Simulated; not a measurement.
Results of r²SCAN+rVV10 (plane waves, PAW) for SnS (Cmcm, No. 63, 4 atoms in the cell; start mp-559676; a measured phase of this formula has another space group).

Input:

Input:
```yaml
crystal:
  lattice:
    - [2.044648305, -5.8221664396, 0.0]
    - [2.044648305, 5.8221664396, 0.0]
    - [0.0, 0.0, 4.0913215985]
  atoms:
    - { symbol: Sn, position: [0.8749552255, 0.1250447745, 0.75] }
    - { symbol: Sn, position: [0.1250447745, 0.8749552255, 0.25] }
    - { symbol: S, position: [0.6524095265, 0.3475904735, 0.75] }
    - { symbol: S, position: [0.3475904735, 0.6524095265, 0.25] }
basis:
  ecutwfc: 560
  ecutrho_ratio: 4
  xc_grid: 3
kpoints:
  mp_grid: { grid: [10, 10, 8] }
hamiltonian:
  xc: r2scan
  dispersion: rvv10
  pseudopotentials: { paw: { folder: ./paw }, kind: paw }
scf:
  occupations: { method: fermi_dirac, width: 0.01 }
output:
  forces: true
  stress: true
  eigenvalues: true
relax:
  f_tol: 0.004
  escape_saddle: false
  max_steps: 80
  cell: { stress_tol: 0.02, fix: [volume] }
```

From the output:

```
Relaxation: its limit of steps is 80 (relax.max_steps)
Crystal: 4 atoms, lattice volume = 97.408 Å³
Basis set: ecut = 560 eV, 2927 PW (Γ), exchange–correlation on 144×144×96 points (27 copies of the dense FFT grid, shifted against one another)
Bands: 24, of which v1, the nominal top of the filled ones, is band 20 counted from 1 (19 counted from 0)
Symmetry: 8 space group operations
Space group: Cmcm (ITA 63), of the structure as read, at distance tolerance 4.6e-5 Å
k-points: 155 of 800
Initial density: superposition of atomic densities (chi_scale 0.1, normalization cell, long waves kept (reshape's long-wave potential 0.03 eV rms))
Functional: x = r2scan, c = r2scan + rvv10(b = 11.95, C = 0.0093); τ floored in thin density (d = 2e-4 eV/Å³)
SCF iter   1: F=—  HF=-13885.877812 eV  |F-HF|=—  |Δ(HF+E_count)|=         —  Δρ=2.40e-2  dr2=6.06e-1  dr2_τ=1.43e-2
SCF iter   2: F=—  HF=-13885.908434 eV  |F-HF|=—  |Δ(HF+E_count)|=   3.06e-2  Δρ=1.34e-2  dr2=1.56e-1  dr2_τ=2.47e-3
  ...
SCF 1 converged in 7 iterations: F = -13885.952537 eV  dr2 = 2.11e-8
Crystal: 4 atoms, lattice volume = 97.408 Å³
Basis set: ecut = 560 eV, 2935 PW (Γ), exchange–correlation on 144×144×96 points (27 copies of the dense FFT grid, shifted against one another)
  ...
SCF 2 converged in 8 iterations: F = -13885.948090 eV  dr2 = 1.99e-8
Crystal: 4 atoms, lattice volume = 97.408 Å³
SCF 3 converged in 10 iterations: F = -13885.955632 eV  dr2 = 1.41e-12
Crystal: 4 atoms, lattice volume = 97.408 Å³
SCF 4 converged in 5 iterations: F = -13885.955718 eV  dr2 = 1.32e-8
Crystal: 4 atoms, lattice volume = 97.408 Å³
SCF 5 converged in 5 iterations: F = -13885.955755 eV  dr2 = 4.80e-9
Crystal: 4 atoms, lattice volume = 97.408 Å³
SCF 6 converged in 5 iterations: F = -13885.955790 eV  dr2 = 1.83e-9
Crystal: 4 atoms, lattice volume = 97.408 Å³
SCF iter   4: F=—  HF=-13885.955791 eV  |F-HF|=—  |Δ(HF+E_count)|=  1.27e-11  Δρ=1.48e-7  dr2=2.23e-11  dr2_τ=3.45e-12
SCF iter   5: F=-13885.955791 eV  HF=-13885.955791 eV  |F-HF|=7.28e-12  |Δ(HF+E_count)|=  1.82e-11  Δρ=5.27e-8  dr2=9.79e-13  dr2_τ=5.52e-13
SCF 7 converged in 5 iterations: F = -13885.955791 eV  dr2 = 9.79e-13
SCF converged after 5 iterations
Free energy (F): -13885.955791 eV
Internal energy: -13885.955791 eV  (E = F + TS)
E sigma→0 (E₀):  -13885.955791 eV
Fermi energy:    8.539803 eV
--- Forces (eV/Å), atoms counted from 1 ---
  atom   1  Sn     0.00000000    -0.00013407     0.00000000
  atom   2  Sn     0.00000000     0.00013407     0.00000000
  atom   3  S      0.00000000     0.00026042     0.00000000
  atom   4  S     -0.00000000    -0.00026042     0.00000000
--- Stress (GPa, compression-positive) ---
       -0.663333       0.000000       0.000000
        0.000000      -0.659983       0.000000
        0.000000       0.000000      -0.656608
  P = ⅓ Tr σ = -0.6600 GPa (-6.600 kbar)
```

The cell is one volume of an energy–volume scan, off the minimum.

The PAW data were made under PBE.

Note: the relaxation could not lower the start's symmetry, so the cell can be a saddle point above a distorted one.

A start named mp-… is a Materials Project structure, which need not be a measured phase.
